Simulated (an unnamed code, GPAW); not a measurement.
An unnamed-code input for a self-consistent single point of TiB₂ (P1, 3 atoms in the cell) (DFT, LDA (PW92), plane waves, default PAW files made with PBE):

Unnamed-code input:
```yaml
crystal:
  lattice:
    - [1.515000, -2.624057, 0.000000]
    - [1.515000, 2.624057, 0.000000]
    - [0.000000, 0.000000, 3.230000]
  atoms:
    - { symbol: Ti, position_ang: [-0.016768, 0.019911, 0.011421] }
    - { symbol: B, position_ang: [1.499744, 0.834198, 1.547225] }
    - { symbol: B, position_ang: [1.547024, -0.854110, 1.671354] }
kpoints:
  mp_grid: { grid: [8, 8, 7] }
hamiltonian:
  xc: lda
  pseudopotentials: { kind: paw }
scf:
  occupations: { method: gaussian, width: 0.2 }
output:
  forces: true
  eigenvalues: true
  stress: true
```

Question: Give the GPAW input for the same structure, mesh, smearing and functional.

Answer: This is the input that was run; spellings and numerical settings could be chosen otherwise.

```python
from ase import Atoms
from ase.units import GPa
from gpaw import GPAW, PW

atoms = Atoms(['Ti', 'B', 'B'],
              cell=[[1.515000, -2.624057, 0.000000],
                    [1.515000, 2.624057, 0.000000],
                    [0.000000, 0.000000, 3.230000]],
              positions=[[-0.016768, 0.019911, 0.011421],
                         [1.499744, 0.834198, 1.547225],
                         [1.547024, -0.854110, 1.671354]],
              pbc=True)

calc = GPAW(mode=PW(900),
            xc='LDA',
            kpts={'size': (8, 8, 7), 'gamma': True},
            occupations={'name': 'methfessel-paxton', 'width': 0.2, 'order': 0},
            nbands=-9,
            convergence={'forces': 0.001},
            symmetry={'symmorphic': False, 'tolerance': 0.0005},
            maxiter=150,
            txt='-')

atoms.calc = calc

energy = atoms.get_potential_energy()
print('Energy (eV):', round(energy, 6))
forces = atoms.get_forces()
print('Forces (eV/Ang):')
print(forces.round(5))
stress = atoms.get_stress()
print('Stress (GPa, Voigt):', (stress / GPa).round(4))
```

Basis settings and potentials, where a program has them, do not carry over. This input uses DFT LDA (Perdew-Wang 92), plane waves, GPAW PAW datasets LDA (gpaw-data 1.0.1). LDA parametrisations can differ slightly between programs.

The starting cell has typed, rounded lattice constants, without a prior relaxation at this level. Its atoms were displaced at random from the sites of space group no. 191.
